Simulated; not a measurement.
Worked example: self-consistent single point of a sheet of GaP (2 atoms in the cell) in the unnamed code.

Level of theory: PBE, harder PAW files (source: dft) (plane waves; the unnamed code).

```
GaP
1.0
    3.73493     0.00000     0.00000
   -1.86746     3.23454     0.00000
    0.00000     0.00000    14.00000
Ga P
1 1
Direct
  0.66667   0.33333   0.50000
  0.33333   0.66667   0.50000
```

Reference input (self-consistent single point, DFT, PBEsol, plane waves, harder PAW files (source: dft) made with PBE): basis.ecutwfc = 1020 eV; kpoints.mp_grid.grid = 10 10 1; hamiltonian.xc = pbesol; hamiltonian.pseudopotentials = {kind: paw, source: dft}; scf.occupations.method = cold; scf.occupations.width = 0.1 eV. This run's input differs from it in these lines:

Unnamed-code input:
```diff
@@ -12,5 +12,5 @@
 kpoints:
-  mp_grid: { grid: [10, 10, 1] }
+  mp_grid: { grid: [8, 8, 1] }
 hamiltonian:
-  xc: pbesol
+  xc: pbe
   pseudopotentials: { kind: paw, source: dft }
```

Log, with long lists cut:

```
SCF iter   1: F=—  HF=-9170.015866 eV  |F-HF|=—  |Δ(HF+E_count)|=         —  Δρ=2.74e-2  dr2=1.88e0  ethr=3.10e-3  ⟨swp⟩=8.3  Hψ=1197  notcnv=0
all-band conjugate gradients solve this SCF's bands
preconditioner: auto → Resta (q_TF=auto, 1.997 Å⁻¹)
SCF iter   2: F=—  HF=-9169.467132 eV  |F-HF|=—  |Δ(HF+E_count)|=   5.49e-1  S|Δr|=    0.00e0  Δρ=1.44e-2  dr2=1.75e-1  ethr=3.10e-3  ⟨swp⟩=4.0  Hψ=445  notcnv=0
   [... lines left out ...]
SCF iter   5: F=—  HF=-9169.430446 eV  |F-HF|=—  |Δ(HF+E_count)|=   6.81e-6  S|Δr|=    0.00e0  Δρ=2.61e-4  dr2=8.74e-5  ethr=1.57e-5  ⟨swp⟩=2.1  Hψ=280  notcnv=0
SCF iter   6: F=—  HF=-9169.430547 eV  |F-HF|=—  |Δ(HF+E_count)|=   1.00e-4  S|Δr|=    0.00e0  Δρ=4.01e-5  dr2=1.45e-6  ethr=3.36e-7  ⟨swp⟩=2.0  Hψ=243  notcnv=0
SCF iter   7: F=-9169.430547 eV  HF=-9169.430547 eV  |F-HF|=1.64e-8  |Δ(HF+E_count)|=   1.26e-7  S|Δr|=    0.00e0  Δρ=6.44e-6  dr2=3.09e-8  ethr=3.85e-10  ⟨swp⟩=12.8  Hψ=1269  notcnv=0
SCF 1 converged in 7 iterations: F = -9169.430547 eV  dr2 = 3.09e-8
Stability not checked (fill_not_monotonic)
Free energy (F): -9169.430547 eV
Internal energy: -9169.430547 eV  (E = F + TS)
E sigma→0 (E₀):  -9169.430547 eV
Fermi energy:    -0.990589 eV
--- Forces (eV/Å), atoms counted from 1 ---
  atom   1  Ga     0.00000000     0.00000000     0.00000000
  atom   2  P      0.00000000    -0.00000000     0.00000000
--- Stress (GPa, compression-positive) ---
        4.610763       0.000000      -0.000000
        0.000000       4.610763       0.000000
       -0.000000       0.000000       0.000104
  P = ⅓ Tr σ = 3.0739 GPa (30.739 kbar)
  The stress holds the Pulay correction. Without it, at fixed plane waves, as pw.x and ABINIT print it: P = 3.0735 GPa
```

The run converged in 7 iterations. Against the reference run the gap on the mesh goes from 2.437 to 2.536 eV. Functional and mesh changed together, and neither mesh holds the K point, so this shift can't be put down to the functional alone, and neither value is a converged gap.

The forces vanish by the symmetry of the flat sheet, which doesn't show that it is stable against buckling. The starting cell was generated: these elements placed on a structure prototype, without a prior relaxation; it need not be a known phase or ordering of this composition.
